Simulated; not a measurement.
Consider Cs2AgBiBr6 (space group Fm-3m, No. 225; a = 11.477 Å).

(Cell as relaxed with PBE.)

Levels (PAW): PBE (420 eV, no SOC); r2SCAN (500 eV, no SOC).

Each level relaxes its own structure.

| base | PBE | r2SCAN |
|---|---|---|
| volume per atom | 37.79 Å³ | 36.49 Å³ |
| lattice parameter a | 11.477 Å | 11.343 Å |
| band gap | 1.32 eV | 1.67 eV |

Modification: a hydrostatic pressure of 18 GPa.

```tsv
quantity	PBE	r2SCAN
shift of the gap caused by the change	-0.69 eV	-0.72 eV
band gap	0.64 eV	0.95 eV
lattice parameter a	10.231 Å	10.213 Å
```

PBE's shift of the gap caused by the change lies 0.03 eV above r2SCAN's; PBE's band gap lies 0.315 eV below r2SCAN's; PBE's lattice parameter a lies 0.0187 Å above r2SCAN's (0.2 %). Neither level is exact; r2SCAN is the comparison here, not a measurement.

With Bi present, leaving out spin-orbit coupling can change the band edges. Load acts through the strain it causes; cell and atoms are relaxed under it. Whether these cells are dynamically stable was not tested. Competing high-pressure phases were not computed.
